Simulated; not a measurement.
PtS2 on MoTe2 (MoTe2 trigonal-prismatic (1H); PtS2 octahedral (1T); facing atoms over hollows or bridges; layers strained to one cell), space group P3m1.

The geometry comes from a PBE+D3(BJ) relaxation.

```
CELL_PARAMETERS angstrom
      3.50361     0.00000     0.00000
     -1.75181     3.03422     0.00000
      0.00000     0.00000    27.18000
ATOMIC_POSITIONS crystal
  Te 0.66667 0.33333 0.33412
  Mo 0.33333 0.66667 0.40100
  Te 0.66667 0.33333 0.46759
  S  0.00000 0.00000 0.57419
  Pt 0.33333 0.66667 0.62017
  S  0.66667 0.33333 0.66696
```

These are PBE+D3(BJ) with spin-orbit coupling (plane waves to 420 eV, PAW) values and carry that method's errors. The runs are not spin-polarised. Its k-point mesh 9×9×1, Fermi–Dirac width 0.01 eV. A dipole correction is on.

### Question
List the levels next to the gap at Γ of this cell's zone (1×1 in both layers, so no bands are folded), from the top of the valence band (the table ends after a fixed count of bands, which can cut a degenerate set).

### Answer
| band | E − E_v (eV) |
|---|---|
| v8 | -1.268 |
| v7 | -1.268 |
| v6 | -1.076 |
| v5 | -1.076 |
| v4 | -0.835 |
| v3 | -0.835 |
| v2 | -0.199 |
| v1 | -0.199 |
| c1 | 1.897 |
| c2 | 1.897 |
| c3 | 2.120 |
| c4 | 2.120 |
| c5 | 2.729 |
| c6 | 2.729 |
| c7 | 3.032 |
| c8 | 3.032 |
